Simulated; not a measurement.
Surface: alpha-Al2O3(0001), fully hydroxylated, (sqrt3 x sqrt3)R30 cell, 3 oxygen layers, lowest OH layer fixed; cell 8.3 x 8.3 Å at 120°; about 4 Å thick over its heavy atoms, 18 atoms held. Calculation: PBE-D3(BJ) (plane waves to 420 eV, PAW). Sampling: 1x1x1 k points. The slab states were run without spin polarisation. No Hubbard U. Slab thickness, cell and mesh are as stated and are not converged limits. Energies are static: no zero-point or thermal part. Relaxed states are local minima reached from one prepared geometry each.

End state of this step: DMZ exchanges a ligand with a surface O-H group and alkane forms. Atoms near the product:

```
atom     x (Å)  y (Å)   z (Å)
------  ------  -----  ------
O(0)    -6.380  5.395   6.214
O(1)    -8.877  6.944   6.235
O(2)    -4.099  6.978   6.200
O(3)    -3.861  4.180   6.163
O(4)    -6.316  8.308   6.178
Al(10)  -4.755  5.500   5.353
H(48)   -6.202  4.971   7.065
H(49)   -7.897  6.931   6.294
H(50)   -3.129  6.975   6.293
H(51)   -5.065  6.714   8.476
H(52)   -5.893  8.501   7.026
H(53)   -8.489  4.605   7.067
H(54)   -8.711  9.101   7.033
Zn(a0)  -3.448  3.283   7.709
C(a1)   -5.715  6.508   9.334
H(a2)   -5.612  5.456   9.631
H(a3)   -5.431  7.141  10.182
H(a4)   -6.759  6.710   9.063
C(a5)   -3.260  2.671   9.522
H(a6)   -3.154  1.578   9.521
H(a7)   -2.372  3.104  10.001
H(a8)   -4.133  2.930  10.135
```

Problem. What energy does it take to move CH4 into the gas, one a cell, with the surface relaxed behind it, and what are its closest contacts before it leaves?

Solution. 0.23 eV. Its closest contact to the surface is H(51) to H(52) at 2.45 Å; no covalent or hydrogen bond holds it, so it is physisorbed.

Here DMZ is dimethylzinc.
